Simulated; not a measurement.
CdTe in the zinc blende type, held in plane at the (001) lattices named and relaxed along the normal at PBE; tensile side. Left out are strains over 5 %, unequal in-plane strains and gaps under 0.1 eV.

These are PBE (plane waves to 420 eV, PAW) values and carry that method's errors. Spin–orbit coupling is left out; with elements this heavy it can move edges by tenths of an eV.

```csv
in-plane lattice of,in-plane strain (%),PBE gap (eV)
InSb,0.3700,0.56
CdTe +1 %,1.010,withheld
MgTe +3 %,1.330,0.50
InSb +1 %,1.370,0.50
CdTe +2 %,2.010,0.45
InSb +2 %,2.370,0.43
CdTe +3 %,3.010,0.39
```

**Question.** Fit y = a + b x to the rows shown by least squares, with x the second column and y the third, and predict the withheld row.

**Answer.** The fit gives a = 0.586 and b = -0.0654, with a root-mean-square miss of 0.003 on the rows shown. At x = 1.010 it predicts 0.52; the run gives 0.52, a miss of 0.00.
